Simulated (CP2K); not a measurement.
Worked example: self-consistent single point of ZnGa2Te4 (I-4, 7 atoms in the cell) in CP2K.

Method of the run: CP2K with LDA (Pade form), GPW, DZVP-MOLOPT-SR-GTH basis, GTH-PADE potentials (GTH_POTENTIALS).

```yaml
crystal:
  lattice:
    - [7.26281, 0.00000, 0.00000]
    - [2.36467, 6.86708, 0.00000]
    - [-4.81374, -3.43354, 4.21748]
  atoms:
    - { symbol: Zn, position: [0.00000, 0.00000, 0.00000] }
    - { symbol: Ga, position: [0.50000, 0.50000, 0.00000] }
    - { symbol: Ga, position: [0.25000, 0.75000, 0.50000] }
    - { symbol: Te, position: [0.39751, 0.89436, 0.02697] }
    - { symbol: Te, position: [0.10564, 0.13261, 0.50315] }
    - { symbol: Te, position: [0.86739, 0.37054, 0.97303] }
    - { symbol: Te, position: [0.62946, 0.60249, 0.49685] }
```

Reference input (self-consistent single point, DFT LDA (Pade form), GPW, DZVP-MOLOPT-SR-GTH basis, GTH-PADE potentials (GTH_POTENTIALS)): CUTOFF = 600 Ry; REL_CUTOFF = 50 Ry; KPOINTS/SCHEME = MONKHORST-PACK 3 3 3; XC_FUNCTIONAL = PADE; Zn/BASIS_SET = DZVP-MOLOPT-SR-GTH-q12; Zn/POTENTIAL = GTH-PADE-q12; Ga/BASIS_SET = DZVP-MOLOPT-SR-GTH-q13; Ga/POTENTIAL = GTH-PADE-q13; Te/BASIS_SET = DZVP-MOLOPT-SR-GTH-q6; Te/POTENTIAL = GTH-PADE-q6; METHOD = GPW; EPS_DEFAULT = 1e-11. This run's input differs from it in these lines:

```diff
@@ -36,3 +36,4 @@
     &KPOINTS
-      SCHEME MONKHORST-PACK 3 3 3
+      SCHEME MONKHORST-PACK 6 6 6
+      GAMMA_CENTERED T
     &END KPOINTS
```

Log, with long lists cut:

```
 SCF WAVEFUNCTION OPTIMIZATION

  Step     Update method      Time    Convergence         Total energy    Change
     1 NoMix/Diag. 0.40E+00      -     1.49752819      -242.8216099608 -2.43E+02
     2 Broy./Diag. 0.40E+00      -     0.04191436      -243.4772422609 -6.56E-01
     3 Broy./Diag. 0.40E+00      -     0.05363485      -242.8729903016  6.04E-01
     4 Broy./Diag. 0.40E+00      -     0.04510598      -242.5176372219  3.55E-01
     5 Broy./Diag. 0.40E+00      -     0.00344516      -242.5158680852  1.77E-03
     6 Broy./Diag. 0.40E+00      -     0.00464567      -242.5629487108 -4.71E-02
   [... 11 lines left out ...]
    18 Broy./Diag. 0.40E+00      -     0.00000048      -242.5557266906 -2.55E-06
    19 Broy./Diag. 0.40E+00      -     0.00000012      -242.5557274931 -8.02E-07
    20 Broy./Diag. 0.40E+00      -     0.00000011      -242.5557271660  3.27E-07
    21 Broy./Diag. 0.40E+00      -     0.00000007      -242.5557271120  5.40E-08
  *** SCF run converged in    21 steps ***

  Overlap energy of the core charge distribution:               0.00000001200054
  Self energy of the core charge distribution:               -344.88447795916278
  Core Hamiltonian energy:                                     97.35780795113702
  Hartree energy:                                              40.80861186229873
  Exchange-correlation energy:                                -35.83766897829479

  Total energy:                                              -242.55572711202126

                     Mulliken Population Analysis

 #  Atom  Element  Kind  Atomic population                           Net charge
       1     Zn       1         12.350144                             -0.350144
       2     Ga       2         13.335785                             -0.335785
   [... lines left out ...]

 STRESS| Analytical stress tensor [bar]
 STRESS|                        x                   y                   z
 STRESS|      x       -7.27557317801E+03  -3.59334295551E+02  -1.75370678739E-01
 STRESS|      y       -3.59334295551E+02  -7.02805015412E+03  -8.99935324447E-02
 STRESS|      z       -1.75370678739E-01  -8.99935324447E-02  -6.77181251105E+03
 STRESS| 1/3 Trace                                            -7.02514528106E+03
```

The run converged in 21 iterations. Against the reference run the free energy falls by 6.0 meV/atom, the pressure hardly changes (-0.68 to -0.70 GPa), the largest force goes from 0.171 to 0.187 eV/Å and the gap on the mesh goes from 1.085 to 1.074 eV.

The starting cell comes from a database of computed structures (which also holds hypothetical and non-ambient phases and stackings), without a prior relaxation at this level. Its lattice was rescaled by a random factor within 2.5 % of one. Spin-orbit coupling is off. Values carry the incompleteness of an atom-centred basis.

Cost on one core of a shared machine: roughly 2 min.
